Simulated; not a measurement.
## InSe with two functionals, Se → O

Base system: InSe in the beta-GaS type structure (space group P6_3/mmc, No. 194; a = 4.0320 Å, c = 16.7626 Å; layered, stacked along the Cartesian z axis).

(Cell as relaxed with PBE-D3(BJ).)

Levels (PAW, earlier PAW set): PBE-D3(BJ) (420 eV, without spin-orbit coupling); r2SCAN+rVV10 (500 eV, spin-orbit coupling left out).

Each level relaxes its own structure.

```json
[
 {"base": "volume per atom", "PBE-D3(BJ)": "29.50 Å³", "r2SCAN+rVV10": "29.56 Å³"},
 {"base": "lattice parameter a", "PBE-D3(BJ)": "4.032 Å", "r2SCAN+rVV10": "4.016 Å"},
 {"base": "band gap", "PBE-D3(BJ)": "0.37 eV", "r2SCAN+rVV10": "0.85 eV"}
]
```

One thing is altered: every Se is replaced by O; the structure is relaxed again.

| quantity | PBE-D3(BJ) | r2SCAN+rVV10 |
|---|---|---|
| shortest interatomic distance | 2.215 Å | … |
| band gap | zero | … |

Given the PBE-D3(BJ) results, estimate those of r2SCAN+rVV10.


- shortest interatomic distance, r2SCAN+rVV10: 2.190 Å
- band gap, r2SCAN+rVV10: zero

PBE-D3(BJ)'s shortest interatomic distance lies 0.025 Å above r2SCAN+rVV10's (1.1 %); the two agree on the band gap. Neither level is exact; r2SCAN+rVV10 is the comparison here, not a measurement.

Whether these cells are dynamically stable was not tested. As relaxed here, InO is a hypothetical phase, not in the database extracts checked. All final runs are without spin polarisation. InO changed shape or symmetry markedly on relaxing and may have left the parent's structure type. The zero or small gap of InO can change with the level of theory.
